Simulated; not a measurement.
## NiSi (space group P2_13, No. 198; non-magnetic; a cell from a computed database, its experimental status unchecked)

Space group P2₁3 (No. 198); a = b = c = 4.468 Å, α = β = γ = 90.00°

| atom | site | symmetry | x | y | z |
|---|---|---|---|---|---|
| Si | 4a | .3. | 0.8465 | 0.8465 | 0.8465 |
| Ni | 4a | .3. | 0.1490 | 0.1490 | 0.1490 |

The values are results of PBEsol (PAW, no spin-orbit coupling), not measurements. Settings: 11×11×11 k-points, 0.05 eV Fermi–Dirac smearing.

```json
{
 "volume_per_atom": "11.15 Å³",
 "density": "6.46 g/cm³",
 "band_gap": "zero",
 "total_energy": "-3213.733 eV/atom (σ→0; compares only within this code and set-up)"
}
```

Stability against distortions was not tested. Starting moments died away, wholly or in part, for the base; another magnetic solution may exist. All final runs are without spin polarisation.
